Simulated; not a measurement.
A structure of (CdO)3/(ZnS)3 wurtzite (10-10) superlattice on CdO (CdO and ZnS held in this type, which need not be the stable form) off equilibrium:

```yaml
crystal:
  lattice:
    - [3.66995, 0.00000, 0.00000]
    - [0.00000, 5.79656, 0.00000]
    - [0.00000, 0.00000, 19.93499]
  atoms:
    - { symbol: Cd, position: [0.00000, 0.00000, 0.00000] }
    - { symbol: O, position: [0.00000, 0.37600, 0.00000] }
    - { symbol: Cd, position: [0.50000, 0.50000, 0.05314] }
    - { symbol: O, position: [0.50000, 0.87600, 0.05314] }
    - { symbol: Cd, position: [0.50000, 0.00000, 0.15943] }
    - { symbol: O, position: [0.50000, 0.37600, 0.15943] }
    - { symbol: Cd, position: [0.00000, 0.50000, 0.21258] }
    - { symbol: O, position: [0.00000, 0.87600, 0.21258] }
    - { symbol: Cd, position: [0.00000, 0.00000, 0.31886] }
    - { symbol: O, position: [0.00000, 0.37600, 0.31886] }
    - { symbol: Cd, position: [0.50000, 0.50000, 0.37201] }
    - { symbol: O, position: [0.50000, 0.87600, 0.37201] }
    - { symbol: Zn, position: [0.50000, 0.00000, 0.48312] }
    - { symbol: S, position: [0.50000, 0.37600, 0.48312] }
    - { symbol: Zn, position: [0.00000, 0.50000, 0.54109] }
    - { symbol: S, position: [0.00000, 0.87600, 0.54109] }
    - { symbol: Zn, position: [0.00000, 0.00000, 0.65702] }
    - { symbol: S, position: [0.00000, 0.37600, 0.65702] }
    - { symbol: Zn, position: [0.50000, 0.50000, 0.71499] }
    - { symbol: S, position: [0.50000, 0.87600, 0.71499] }
    - { symbol: Zn, position: [0.50000, 0.00000, 0.83092] }
    - { symbol: S, position: [0.50000, 0.37600, 0.83092] }
    - { symbol: Zn, position: [0.00000, 0.50000, 0.88889] }
    - { symbol: S, position: [0.00000, 0.87600, 0.88889] }
```

Level of theory: PBE (plane waves to 420 eV, PAW). Spin–orbit coupling is left out. Its k-point mesh 9×5×2, Fermi–Dirac width 0.01 eV.

Problem. What forces act on the atoms (eV/Å, in the order given), and what is the pressure?

Solution. 
```json
[
 {"atom": "Cd1", "Fx": "0.000", "Fy": "0.364", "Fz": "1.739"},
 {"atom": "O2", "Fx": "0.000", "Fy": "0.623", "Fz": "-1.030"},
 {"atom": "Cd3", "Fx": "0.000", "Fy": "-0.340", "Fz": "-0.098"},
 {"atom": "O4", "Fx": "0.000", "Fy": "0.399", "Fz": "0.064"},
 {"atom": "Cd5", "Fx": "0.000", "Fy": "-0.301", "Fz": "0.022"},
 {"atom": "O6", "Fx": "0.000", "Fy": "0.306", "Fz": "-0.005"},
 {"atom": "Cd7", "Fx": "0.000", "Fy": "-0.301", "Fz": "-0.022"},
 {"atom": "O8", "Fx": "0.000", "Fy": "0.306", "Fz": "0.005"},
 {"atom": "Cd9", "Fx": "0.000", "Fy": "-0.340", "Fz": "0.098"},
 {"atom": "O10", "Fx": "0.000", "Fy": "0.399", "Fz": "-0.064"},
 {"atom": "Cd11", "Fx": "0.000", "Fy": "0.364", "Fz": "-1.739"},
 {"atom": "O12", "Fx": "0.000", "Fy": "0.623", "Fz": "1.030"},
 {"atom": "Zn13", "Fx": "0.000", "Fy": "-1.179", "Fz": "-1.267"},
 {"atom": "S14", "Fx": "0.000", "Fy": "0.185", "Fz": "1.328"},
 {"atom": "Zn15", "Fx": "0.000", "Fy": "-0.848", "Fz": "0.460"},
 {"atom": "S16", "Fx": "0.000", "Fy": "0.793", "Fz": "0.451"},
 {"atom": "Zn17", "Fx": "0.000", "Fy": "-0.835", "Fz": "-0.380"},
 {"atom": "S18", "Fx": "0.000", "Fy": "0.834", "Fz": "-0.543"},
 {"atom": "Zn19", "Fx": "0.000", "Fy": "-0.835", "Fz": "0.380"},
 {"atom": "S20", "Fx": "0.000", "Fy": "0.834", "Fz": "0.543"},
 {"atom": "Zn21", "Fx": "0.000", "Fy": "-0.848", "Fz": "-0.460"},
 {"atom": "S22", "Fx": "0.000", "Fy": "0.793", "Fz": "-0.451"},
 {"atom": "Zn23", "Fx": "0.000", "Fy": "-1.179", "Fz": "1.267"},
 {"atom": "S24", "Fx": "0.000", "Fy": "0.185", "Fz": "-1.328"}
]
```

Pressure: 5.26 GPa.
